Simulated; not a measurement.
Structure of amorphous Si30N40H (periodic cell): The frame is taken from the quench, at a set temperature of 300 K (mean kinetic temperature of the stretch 400 K), run with the CHGNet potential and a short-range wall. N atoms were pushed apart under 1.9 Å during the dynamics, to hinder bonds among them. The volume is set by the preparation, not predicted. It is a model cell: composition and starting density were chosen by hand, and all elements were melted together. Formal charges leave 1 electron over. The stretch lasted under a few ps.

```
CELL_PARAMETERS angstrom
      9.26194     0.00000     0.00000
      0.00000     9.26194     0.00000
      0.00000     0.00000     9.26194
ATOMIC_POSITIONS crystal
  Si 0.51529 0.70120 0.94869
  Si 0.09942 0.60352 0.11083
  Si 0.86254 0.40642 0.62457
  Si 0.26430 0.69569 0.79512
  Si 0.89250 0.07064 0.75177
  Si 0.02544 0.51431 0.37824
  Si 0.31845 0.41406 0.29685
  Si 0.58596 0.58828 0.23774
  Si 0.65521 0.91718 0.45769
  Si 0.20664 0.48751 0.62468
  Si 0.65442 0.20961 0.58384
  Si 0.53985 0.95307 0.76336
  Si 0.14793 0.17486 0.89574
  Si 0.95270 0.86447 0.50556
  Si 0.16269 0.81147 0.34806
  Si 0.17960 0.96595 0.68261
  Si 0.71263 0.72756 0.67455
  Si 0.53464 0.17592 0.29213
  Si 0.63375 0.42717 0.81948
  Si 0.04141 0.46001 0.86446
  Si 0.34384 0.44135 0.96126
  Si 0.38761 0.14504 0.08903
  Si 0.45892 0.87569 0.21718
  Si 0.96137 0.15936 0.06252
  Si 0.70309 0.17635 0.99685
  Si 0.43437 0.66992 0.47764
  Si 0.20733 0.88354 0.01484
  Si 0.85297 0.46117 0.07433
  Si 0.77866 0.33814 0.31050
  Si 0.44095 0.17308 0.79139
  N  0.47090 0.52503 0.35745
  N  0.04041 0.30652 0.96529
  N  0.56135 0.98811 0.31313
  N  0.82706 0.21900 0.65935
  N  0.12953 0.92548 0.50850
  N  0.13985 0.83125 0.81498
  N  0.64045 0.26399 0.41419
  N  0.02152 0.47404 0.67763
  N  0.25964 0.49029 0.12273
  N  0.34582 0.78314 0.34910
  N  0.36206 0.02397 0.72512
  N  0.60930 0.74711 0.51840
  N  0.56519 0.19710 0.11806
  N  0.07661 0.11350 0.72807
  N  0.51020 0.51775 0.92136
  N  0.33965 0.73932 0.95170
  N  0.72518 0.53660 0.69554
  N  0.62034 0.02755 0.60298
  N  0.86116 0.87042 0.67254
  N  0.12316 0.06563 0.04201
  N  0.32264 0.25487 0.93841
  N  0.96357 0.59147 0.97199
  N  0.19501 0.43168 0.43907
  N  0.22244 0.49594 0.82953
  N  0.60581 0.79111 0.81874
  N  0.35366 0.22836 0.26394
  N  0.82905 0.93583 0.39310
  N  0.75714 0.35743 0.94088
  N  0.57381 0.08151 0.88492
  N  0.32204 0.63477 0.62060
  N  0.84810 0.07246 0.93353
  N  0.84222 0.20779 0.19074
  N  0.87301 0.41580 0.44908
  N  0.12224 0.78966 0.15909
  N  0.53492 0.30759 0.69769
  N  0.56595 0.73501 0.12777
  N  0.99260 0.49424 0.20475
  N  0.02793 0.69401 0.43184
  N  0.36858 0.96722 0.09413
  N  0.71755 0.47833 0.20425
  H  0.85561 0.97884 0.29247
```

All values below come from PBE, scalar-relativistic without spin-orbit coupling (plane waves to 420 eV, PAW). Sampling: the zone centre alone; Fermi-Dirac width 0.02 eV; collinear spin, started from a total moment of 1 μB (at the end a net moment of 1.0 μB).

Q: What static pressure (without the ions' kinetic part) does the frame have on this sampling and cutoff?

A: 5.48 GPa

Q: Which atoms bear the largest forces, and how large is the r.m.s. force component?

A: N63 (3.52 eV/Å along [0.44, 0.23, -0.87]), Si30 (3.40 eV/Å along [-0.09, 0.97, 0.21]), Si6 (3.23 eV/Å along [-0.37, -0.24, 0.90]), Si10 (3.18 eV/Å along [-0.19, -0.92, -0.34]), N51 (3.10 eV/Å along [0.63, -0.67, -0.40]), Si11 (2.63 eV/Å along [0.01, -0.55, 0.83]), Si18 (2.57 eV/Å along [-0.04, -0.44, 0.90]), Si23 (2.47 eV/Å along [-0.01, -0.95, 0.32]). The r.m.s. component is 1.01 eV/Å.
